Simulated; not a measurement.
Relaxation of the outer planes of the (100) surface of rock-salt NbC in its 1x1 cell (cut with top plane C + Nb, bottom plane C + Nb), outermost plane spacing 2.24 Å in the ideal cut.

Calculation: PBE (plane waves to 420 eV, PAW).

Slab: 10 atoms, C5Nb5, 9.0 Å thick at the start (thin: gaps and levels are the slab's own); k 12x12x1, smearing 0.1 eV, dipole-corrected; all atoms relaxed; symmetry of the start imposed; no spin, no spin-orbit, no U.

```tsv
plane	atoms	bulk spacing to the next (Å)	relaxed spacing (Å)	change (%)	rumpling (Å)
1	Nb + C	2.243	(withheld)	(withheld)	(withheld)
```

Task: Complete the blanks.

Result: 
- 1, relaxed spacing (Å): 2.202
- 1, change (%): -1.8
- 1, rumpling (Å): 0.18 (C outermost)
